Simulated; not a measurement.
A structure of (Ru,Re) alloy cell ReRu (hexagonal close-packed start) off equilibrium:

```yaml
crystal:
  lattice:
    - [0.00001, -4.77789, -4.40723]
    - [-0.00019, 4.77789, -4.40723]
    - [5.51945, -0.00012, 4.40735]
  atoms:
    - { symbol: Re, position: [0.58447, 0.41855, 0.25031] }
    - { symbol: Ru, position: [0.20854, 0.54439, 0.00181] }
    - { symbol: Ru, position: [0.70955, 0.04087, 0.00145] }
    - { symbol: Ru, position: [0.33152, 0.16471, 0.74637] }
    - { symbol: Re, position: [0.45937, 0.79223, 0.49993] }
    - { symbol: Re, position: [0.95779, 0.29029, 0.49972] }
    - { symbol: Re, position: [0.08127, 0.91560, 0.24970] }
    - { symbol: Re, position: [0.83293, 0.66668, 0.74985] }
    - { symbol: Re, position: [0.54292, 0.21057, 0.50029] }
    - { symbol: Ru, position: [0.16882, 0.33524, 0.25370] }
    - { symbol: Re, position: [0.66566, 0.83386, 0.24968] }
    - { symbol: Ru, position: [0.29301, 0.95699, 0.00169] }
    - { symbol: Ru, position: [0.41758, 0.58410, 0.74999] }
    - { symbol: Ru, position: [0.91315, 0.07927, 0.74395] }
    - { symbol: Re, position: [0.04090, 0.70644, 0.50002] }
    - { symbol: Ru, position: [0.79254, 0.46022, 0.00153] }
```

Computed with r2SCAN (plane waves to 500 eV, PAW). No spin–orbit coupling; the runs are not spin-polarised. Its k-point mesh 6×6×6, Fermi–Dirac width 0.05 eV.

Problem. What forces act on the atoms (eV/Å, in the order given), and what is the pressure?

Solution. 
```json
[
 {"atom": "Re1", "Fx": "-0.473", "Fy": "0.087", "Fz": "0.271"},
 {"atom": "Ru2", "Fx": "-0.302", "Fy": "-0.136", "Fz": "0.207"},
 {"atom": "Ru3", "Fx": "-0.258", "Fy": "0.130", "Fz": "-0.171"},
 {"atom": "Ru4", "Fx": "0.494", "Fy": "0.285", "Fz": "0.040"},
 {"atom": "Re5", "Fx": "0.071", "Fy": "-0.273", "Fz": "0.194"},
 {"atom": "Re6", "Fx": "0.375", "Fy": "-0.438", "Fz": "-0.193"},
 {"atom": "Re7", "Fx": "-0.122", "Fy": "-0.062", "Fz": "-0.256"},
 {"atom": "Re8", "Fx": "0.282", "Fy": "0.270", "Fz": "-0.055"},
 {"atom": "Re9", "Fx": "0.105", "Fy": "0.180", "Fz": "0.292"},
 {"atom": "Ru10", "Fx": "-0.584", "Fy": "0.089", "Fz": "-0.019"},
 {"atom": "Re11", "Fx": "-0.488", "Fy": "0.090", "Fz": "0.003"},
 {"atom": "Ru12", "Fx": "-0.231", "Fy": "-0.043", "Fz": "-0.202"},
 {"atom": "Ru13", "Fx": "0.273", "Fy": "-0.053", "Fz": "0.068"},
 {"atom": "Ru14", "Fx": "0.865", "Fy": "-0.103", "Fz": "-0.072"},
 {"atom": "Re15", "Fx": "0.313", "Fy": "0.224", "Fz": "-0.247"},
 {"atom": "Ru16", "Fx": "-0.320", "Fy": "-0.246", "Fz": "0.141"}
]
```

Pressure: -10.40 GPa.
